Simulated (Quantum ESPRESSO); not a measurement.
A self-consistent single point of FeO (Fm-3m, 4 atoms in the cell) with Quantum ESPRESSO

Level of theory: PBE, PSlibrary PAW (PBE) pseudopotentials (plane waves; Quantum ESPRESSO 7.5).

Input as run:

```fortran
&CONTROL
 calculation = 'scf'
 prefix = 'FeO'
 outdir = './work'
 pseudo_dir = './'
 tprnfor = .true.
 tstress = .true.
/
&SYSTEM
 ibrav = 0
 nat = 4
 ntyp = 3
 ecutwfc = 55
 ecutrho = 330
 occupations = 'smearing'
 smearing = 'fd'
 degauss = 0.000734986
 nspin = 2
 starting_magnetization(1) = 0.500
 starting_magnetization(2) = -0.500
/
&ELECTRONS
 conv_thr = 1e-10
 mixing_beta = 0.4
/
ATOMIC_SPECIES
Fe1   55.8450  Fe.pbe-n-kjpaw_psl.1.0.0.UPF
Fe2   55.8450  Fe.pbe-n-kjpaw_psl.1.0.0.UPF
O     15.9990  O.pbe-n-kjpaw_psl.0.1.UPF
ATOMIC_POSITIONS {crystal}
Fe1   0.000000000    0.000000000    0.000000000
Fe2   0.500000000    0.500000000    0.500000000
O     0.250000000    0.250000000    0.250000000
O     0.750000000    0.750000000    0.750000000
K_POINTS {automatic}
7 7 7  0 0 0
CELL_PARAMETERS {angstrom}
   4.436951000     2.218476000     2.218476000
   2.218476000     4.436951000     2.218476000
   2.218476000     2.218476000     4.436951000
```

Log, with long lists cut:

```
     file Fe.pbe-n-kjpaw_psl.1.0.0.UPF: wavefunction(s)  4S 4P 3D renormalized
     file Fe.pbe-n-kjpaw_psl.1.0.0.UPF: wavefunction(s)  4S 4P 3D renormalized
     file O.pbe-n-kjpaw_psl.0.1.UPF: wavefunction(s)  2P renormalized
     Message from routine setup:
     using ibrav=0 with symmetry is DISCOURAGED, use correct ibrav instead
     G-vector sticks info
     --------------------
     sticks:   dense  smooth     PW     G-vecs:    dense   smooth      PW
     Sum        1541    1015    321                29941    16077    2961

     bravais-lattice index     =            0
     lattice parameter (alat)  =      10.2690  a.u.
     unit-cell volume          =     294.7273 (a.u.)^3
     number of atoms/cell      =            4
     number of atomic types    =            3
     number of electrons       =        28.00
     number of Kohn-Sham states=           18
     kinetic-energy cutoff     =      55.0000  Ry
     charge density cutoff     =     330.0000  Ry
     scf convergence threshold =      1.0E-10
     mixing beta               =       0.4000
     number of iterations used =            8  plain     mixing
     Exchange-correlation= SLA  PW   PBX  PBC
                           (   1   4   3   4   0   0   0)

     crystal axes: (cart. coord. in units of alat)
               a(1) = (   0.816497   0.408248   0.408248 )
               a(2) = (   0.408248   0.816497   0.408248 )
               a(3) = (   0.408248   0.408248   0.816497 )

     reciprocal axes: (cart. coord. in units 2 pi/alat)
               b(1) = (  1.837118 -0.612373 -0.612373 )
               b(2) = ( -0.612373  1.837118 -0.612373 )
               b(3) = ( -0.612373 -0.612373  1.837118 )

     ./Fe.pbe-n-kjpaw_psl.1.0.0.UPF
     Pseudo is Projector augmented-wave + core cor, Zval =  8.0
     Shape of augmentation charge: PSQ
     Using radial grid of 1191 points,  6 beta functions with:
     Q(r) pseudized with 0 coefficients

     ./Fe.pbe-n-kjpaw_psl.1.0.0.UPF
     Pseudo is Projector augmented-wave + core cor, Zval =  8.0
     Shape of augmentation charge: PSQ
     Using radial grid of 1191 points,  6 beta functions with:
     Q(r) pseudized with 0 coefficients

     ./O.pbe-n-kjpaw_psl.0.1.UPF
     Pseudo is Projector augmented-wave + core cor, Zval =  6.0
     Shape of augmentation charge: BESSEL
     Using radial grid of 1095 points,  4 beta functions with:
     Q(r) pseudized with 0 coefficients

     atomic species   valence    mass     pseudopotential
     Fe1               8.00    55.84500     Fe( 1.00)
     Fe2               8.00    55.84500     Fe( 1.00)
     O                 6.00    15.99900     O ( 1.00)

     Starting magnetic structure
     atomic species   magnetization
     Fe1             0.500
     Fe2            -0.500
     O               0.000

     12 Sym. Ops., with inversion, found

   Cartesian axes

     site n.     atom                  positions (alat units)
         1        Fe1    tau(   1) = (   0.0000000   0.0000000   0.0000000  )
         2        Fe2    tau(   2) = (   0.8164966   0.8164966   0.8164966  )
         3        O      tau(   3) = (   0.4082483   0.4082483   0.4082483  )
         4        O      tau(   4) = (   1.2247449   1.2247449   1.2247449  )

     number of k points=    44  Fermi-Dirac smearing, width (Ry)=  0.0007
                       cart. coord. in units 2pi/alat
        k(    1) = (   0.0000000   0.0000000   0.0000000), wk =   0.0029155
        k(    2) = (  -0.0874818  -0.0874818   0.2624454), wk =   0.0174927
        k(    3) = (  -0.1749636  -0.1749636   0.5248908), wk =   0.0174927
   [... 41 lines left out ...]

     Dense  grid:    29941 G-vectors     FFT dimensions: (  60,  60,  60)

     Smooth grid:    16077 G-vectors     FFT dimensions: (  50,  50,  50)

     Initial potential from superposition of free atoms

     starting charge      27.9990, renormalised to      28.0000

     Self-consistent Calculation

     iteration #  1     ecut=    55.00 Ry     beta= 0.40
     Davidson diagonalization with overlap
     ethr =  1.00E-02,  avg # of iterations =  1.6

     total energy              =    -366.44070452 Ry
     estimated scf accuracy    <       0.93277016 Ry

     total magnetization       =    -0.02 Bohr mag/cell
     absolute magnetization    =     7.62 Bohr mag/cell

     iteration #  2     ecut=    55.00 Ry     beta= 0.40
     Davidson diagonalization with overlap
     ethr =  3.33E-03,  avg # of iterations =  2.4

     total energy              =    -366.63150263 Ry
     estimated scf accuracy    <       0.78231996 Ry

     total magnetization       =     0.16 Bohr mag/cell
     absolute magnetization    =     6.23 Bohr mag/cell

     iteration #  3     ecut=    55.00 Ry     beta= 0.40
     Davidson diagonalization with overlap
     ethr =  2.79E-03,  avg # of iterations =  1.6

     total energy              =    -366.74292908 Ry
     estimated scf accuracy    <       0.84030727 Ry

     total magnetization       =    -1.55 Bohr mag/cell
     absolute magnetization    =     7.22 Bohr mag/cell

   [... 21 blocks of this kind left out ...]

     iteration # 25     ecut=    55.00 Ry     beta= 0.40
     Davidson diagonalization with overlap
     ethr =  7.04E-12,  avg # of iterations =  1.1

     total energy              =    -366.80071776 Ry
     estimated scf accuracy    <          8.8E-10 Ry

     total magnetization       =    -0.00 Bohr mag/cell
     absolute magnetization    =     7.25 Bohr mag/cell

     iteration # 26     ecut=    55.00 Ry     beta= 0.40
     Davidson diagonalization with overlap
     ethr =  3.15E-12,  avg # of iterations =  2.0

     Magnetic moment per site  (integrated on atomic sphere of radius R)
     atom   1 (R=0.168)  charge=  5.7305  magn=  3.3558
     atom   2 (R=0.168)  charge=  5.7305  magn= -3.3558
     atom   3 (R=0.168)  charge=  5.8878  magn=  0.0000
     atom   4 (R=0.168)  charge=  5.8878  magn=  0.0000

     End of self-consistent calculation

 ------ SPIN UP ------------

          k = 0.0000 0.0000 0.0000 (  1973 PWs)   bands (ev):

    -9.6840  -8.7232   2.4445   4.6281   4.6281   6.8632   6.8682   6.8682
     7.0064   7.0856   7.0856   8.1169   8.1169  10.1485  10.1485  10.1911
    10.5518  12.0081

          k =-0.0875-0.0875 0.2624 (  1998 PWs)   bands (ev):

    -9.5348  -8.7028   2.7474   4.5163   4.6839   5.4925   6.3008   6.3283
     6.9973   7.3692   7.4592   8.2347   8.4477  10.0682  10.2714  10.5550
    11.2514  11.8561

   [... 42 blocks of this kind left out ...]

 ------ SPIN DOWN ----------

          k = 0.0000 0.0000 0.0000 (  1973 PWs)   bands (ev):

    -9.6840  -8.7232   2.4445   4.6282   4.6282   6.8632   6.8682   6.8682
     7.0064   7.0856   7.0856   8.1169   8.1169  10.1485  10.1485  10.1911
    10.5517  12.0081

          k =-0.0875-0.0875 0.2624 (  1998 PWs)   bands (ev):

    -9.5348  -8.7028   2.7474   4.5163   4.6839   5.4925   6.3008   6.3283
     6.9973   7.3692   7.4592   8.2347   8.4477  10.0682  10.2714  10.5550
    11.2514  11.8561

   [... 42 blocks of this kind left out ...]

     the Fermi energy is    10.2778 ev

!    total energy              =    -366.80071776 Ry
     estimated scf accuracy    <          4.2E-11 Ry
     smearing contrib. (-TS)   =      -0.00017386 Ry
     internal energy E=F+TS    =    -366.80054390 Ry

     The total energy is F=E-TS. E is the sum of the following terms:
     one-electron contribution =      -8.33313733 Ry
     hartree contribution      =      33.31424073 Ry
     xc contribution           =     -76.59153518 Ry
     ewald contribution        =    -134.31747147 Ry
     one-center paw contrib.   =    -180.87264065 Ry

     total magnetization       =    -0.00 Bohr mag/cell
     absolute magnetization    =     7.25 Bohr mag/cell

     convergence has been achieved in  26 iterations

     Forces acting on atoms (cartesian axes, Ry/au):

     atom    1 type  1   force =     0.00000000   -0.00000000    0.00000000
     atom    2 type  2   force =     0.00000000   -0.00000000    0.00000000
     atom    3 type  3   force =    -0.00000019   -0.00000019   -0.00000019
     atom    4 type  3   force =     0.00000019    0.00000019    0.00000019

     Total force =     0.000000     Total SCF correction =     0.000013
     SCF correction compared to forces is large: reduce conv_thr to get better values

          total   stress  (Ry/bohr**3)                   (kbar)     P=     -142.60
  -0.00096937   0.00016624   0.00016624         -142.60       24.45       24.45
   0.00016624  -0.00096937   0.00016624           24.45     -142.60       24.45
   0.00016624   0.00016624  -0.00096937           24.45       24.45     -142.60

   JOB DONE.
```

The run converged in 26 iterations.

The starting cell has typed, rounded lattice constants, without a prior relaxation at this level. Its lattice was rescaled by a random factor within 2.5 % of one. The magnetic order is the one reached from the typed start; others were not searched systematically. With a pressure of about -14 GPa the cell is away from its equilibrium volume at this level. The off-diagonal (shear) stresses in the log are not reliable: they suffer from a known fault of this code with PAW files.

Cost on one core of a shared machine: roughly 5 min.
